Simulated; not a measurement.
Cubic perovskite RbZnF₃, treated with PBEsol-D3(BJ) (PAW).

Numerical settings: plane-wave cutoff 520 eV, 8×8×8 k mesh, Fermi–Dirac smearing 0.01 eV, scalar-relativistic PAW data made under PBE.

The volume scan:

```tsv
V (Å³/atom)	E − E_lowest (meV/atom)
12.718	14.36
12.988	6.12
13.259	1.47
13.530	0.00
13.800	1.37
14.071	5.26
14.341	11.40
```

What bulk modulus B0 and pressure derivative B′ does a third-order Birch–Murnaghan fit give?

V0 = 13.529 Å³/atom, B0 = 83.9 GPa, B′ = 4.8 (fit to the energies at full precision).

Measured, for comparison: equilibrium volume per atom 14.01 Å³/atom (temperature not stated, not corrected to a static lattice; as tabulated in Moreira and Dias (2007), arXiv:cond-mat/0703451). Computed (rounded) less measured: equilibrium volume per atom -3.4 %.

The computed numbers hold no vibrational or temperature effects.
